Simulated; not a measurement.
zinc blende InAs, (111) cell, on its own PBE lattice.

```yaml
crystal:
  lattice:
    - [4.37499, 0.00000, 0.00000]
    - [-2.18749, 3.78885, 0.00000]
    - [0.00000, 0.00000, 10.71425]
  atoms:
    - { symbol: In, position: [0.00000, 0.00000, 0.99999] }
    - { symbol: As, position: [0.00000, 0.00000, 0.25001] }
    - { symbol: In, position: [0.33333, 0.66667, 0.33333] }
    - { symbol: As, position: [0.33333, 0.66667, 0.58334] }
    - { symbol: In, position: [0.66667, 0.33333, 0.66666] }
    - { symbol: As, position: [0.66667, 0.33333, 0.91667] }
```

Levels used, each named beside its values: PBE (plane waves to 420 eV, PAW); r2SCAN (plane waves to 500 eV, PAW); PBE with spin-orbit coupling (plane waves to 420 eV, PAW); HSE06 (plane waves to 420 eV, PAW); HSE06 with spin-orbit coupling (plane waves to 420 eV, PAW). Geometries and values that name no level are of the first. Values not marked SOC have no spin–orbit coupling; PBE gaps are too small against experiment. Its k-point mesh 9×9×3, Fermi–Dirac width 0.01 eV. HSE06 ran on meshes of its own (6×6×2); its edges and gaps are taken over the mesh and over extra points off it, mostly where PBE has its edges.

All levels ran on one geometry.

```csv
level,mesh,gap (eV),valence edge over the mean potential (eV),conduction edge (eV)
PBE,9×9×3,under 0.05,–,–
r2SCAN,9×9×3,under 0.05,–,–
HSE06,6×6×2,___,___,___
PBE+SOC,9×9×3,under 0.05,–,–
HSE06+SOC,6×6×2,___,–,–
```

Complete the blanks.


- HSE06, gap (eV): 0.13
- HSE06, valence edge over the mean potential (eV): 1.34
- HSE06, conduction edge (eV): 1.47
- HSE06+SOC, gap (eV): under 0.05
